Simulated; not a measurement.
The reference is HfN in the rock salt structure (space group Fm-3m, No. 225; a = 4.548 Å; relaxed with 0.1 eV smearing). Axes: x, y, z lie along the cube axes.

The values are results of plane-wave PAW DFT at the PBE level (unnamed code 420 eV), no SOC, earlier PAW set, not measurements.

The change: uniaxial strain ε_zz = +2.24 %, all other strain components held at zero; the atoms relax in the strained cell.

Task: Predict the stress tensor and what it implies for the stiffness.

Result: Stress of the strained cell less that of the base (GPa, compression positive):
```
   -2.3     0.0     0.0
    0.0    -2.3     0.0
    0.0     0.0   -11.2
```

Then −Δσ_ii/ε with ε = 0.0224 gives secant stiffness values (nonlinear terms included at this strain): C33 ≈ 498 GPa, C13 ≈ 104 GPa and C23 ≈ 104 GPa.

As a check, the harmonic strain energy −½ V₀ Δσ:ε is 9.2 meV/atom; the computed energy rise is 9.6 meV/atom.

No phonon test of stability was made. The final runs are not spin-polarised.
